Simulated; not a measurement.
**Response to strain in Ag2O**

Consider Ag₂O (space group Pn-3m, No. 224; a = 4.812 Å). Axes: x, y, z lie along the cube axes.

Strains are applied to the cell and any free atomic positions relax; under biaxial strain the out-of-plane vector relaxes too.

Computed with PBE/PAW, scalar-relativistic without spin-orbit coupling.

Notes on the quantities. energy relative to the base: free energy F; pressure: mean of the normal stresses, compression positive.

| variant | volume per atom | energy relative to the base | pressure |
|---|---|---|---|
| base | 18.58 Å³ | 0 meV/atom | 0.0 GPa |
| biaxial strain −3.00 %, plane normal [001], relaxed out of plane | 18.45 Å³ | +1.4 meV/atom | 0.3 GPa |
| biaxial strain −2.40 %, plane normal [001], relaxed out of plane | 18.48 Å³ | +0.9 meV/atom | 0.2 GPa |
| biaxial strain −1.80 %, plane normal [001], relaxed out of plane | 18.51 Å³ | +0.5 meV/atom | 0.2 GPa |
| biaxial strain −1.20 %, plane normal [001], relaxed out of plane | 18.54 Å³ | +0.2 meV/atom | 0.1 GPa |
| biaxial strain −0.60 %, plane normal [001], relaxed out of plane | 18.56 Å³ | 0.0 meV/atom | 0.1 GPa |

A case with no gap was solved on a k-mesh chosen for an insulator, which is coarse for it. Whether these cells are dynamically stable was not tested. No Hubbard U is applied, and correlation can decide whether such a compound is a metal. All final runs are without spin polarisation.
